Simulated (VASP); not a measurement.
**BAs: transverse stress against strain**

BAs (zinc blende, F-43m, 13.966 Å³/atom and stress up to 0.01 GPa in the relaxed cell, cube axes along x, y and z) under an equal strain ε along x and y, with z held. PBE in VASP (plane waves, PAW), 600 eV, 12×12×12 Γ-centred mesh, Gaussian smearing 0.05 eV; ions are relaxed, or left where forces stay under 0.02 eV/Å, within the symmetry of each cell. Stress is positive for a compressed cell.

Here s stands for strain and y for stress zz.

```
strain (%)  stress zz (GPa)
----------  ---------------
-1.50                  2.11
-1.00                  1.37
-0.50                  0.66
0.00                   0.00
0.50                  -0.63
1.00                  -1.23
1.50                  -1.79
3.00                      ?
```

Fit y of the 7 rows that show it with a straight line. Means: s 0, y 0.070. About the means, the sum of products is -9.0950 and the sum of squares of s is 7.0000; the slope is their ratio. Least squares gives y = 0.070 - 1.2993·s. Residuals (row less fit): 0.091, 0.001, -0.060, -0.070, -0.050, -0.001, 0.089; standard error 0.074 (degrees of freedom: 5). The slope gives the elastic constant 2C12 = 130 ± 3 GPa (± standard error of the fit, which holds the terms cut off).

**Question.** Predict the withheld y at s = 3.00 from the fit, and compare with the calculation.

**Answer.** y = 0.070 - 1.2993 × 3.0 = -3.828 GPa. The calculation gives -3.30 GPa, 0.528 GPa above the prediction (9.8 % of the range of y in the table). The row lies outside the fitted rows, so this is an extrapolation. From the scatter of the fitted rows alone, a prediction at this place has a standard error of 0.115 GPa, so the miss is 4.6 times that.

A polynomial of degree 2 through the 12 other runs of the series gives -3.26 there, so most of the miss is curvature that the fit leaves out. Rows are the converged runs of the series near zero and its far end, less any whose ions stayed unrelaxed beside relaxed ones; series whose fitted rows scatter by over a few per cent of the range, as at a crossing or softening among them, aren't shown in this form. Most that stay on the fit to the last digits aren't either.
